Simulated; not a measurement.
**Effect of isotropic strain +5.58 % on Ti2CdC**

Consider Ti$_{2}$CdC (space group P6_3/mmc, No. 194; a = 3.062 Å, c = 14.327 Å; a cell from a computed database, its experimental status unchecked).

The change: the cell is scaled by 1.0558 in all directions, atoms relaxed at fixed cell.

Method: plane-wave PAW DFT at the PBEsol level (unnamed code 420 eV), without spin-orbit coupling. Γ-centred 17×17×4 mesh, Fermi–Dirac width 0.05 eV.

The volume per atom grows by 2.57 Å³, from 14.55 Å³ to 17.12 Å³ and the space group stays P6_3/mmc (No. 194). The shortest interatomic distance rises by 0.068 Å to 2.162 Å and the energy goes up by 132 meV/atom. The pressure (mean of the normal stresses, compression positive) goes from zero to -14.0 GPa and the band gap stays zero.

Final structure:

```yaml
crystal:
  lattice:
    - [3.23331, 0.00000, 0.00000]
    - [-1.61665, 2.80013, 0.00000]
    - [0.00000, 0.00000, 15.12689]
  atoms:
    - { symbol: Ti, position: [0.66667, 0.33333, 0.57216] }
    - { symbol: Ti, position: [0.33333, 0.66667, 0.42784] }
    - { symbol: Ti, position: [0.33333, 0.66667, 0.07216] }
    - { symbol: Ti, position: [0.66667, 0.33333, 0.92784] }
    - { symbol: Cd, position: [0.66667, 0.33333, 0.25000] }
    - { symbol: Cd, position: [0.33333, 0.66667, 0.75000] }
    - { symbol: C, position: [0.00000, 0.00000, 0.50000] }
    - { symbol: C, position: [0.00000, 0.00000, 0.00000] }
```

Cost of the whole job for the changed cell (relaxation, final SCF and bands): very roughly 3.0 core-minutes.

No phonon test of stability was made. All final runs are without spin polarisation. The density of states at the Fermi level rises from 0.54 to 0.75 states/eV per atom with the strain.
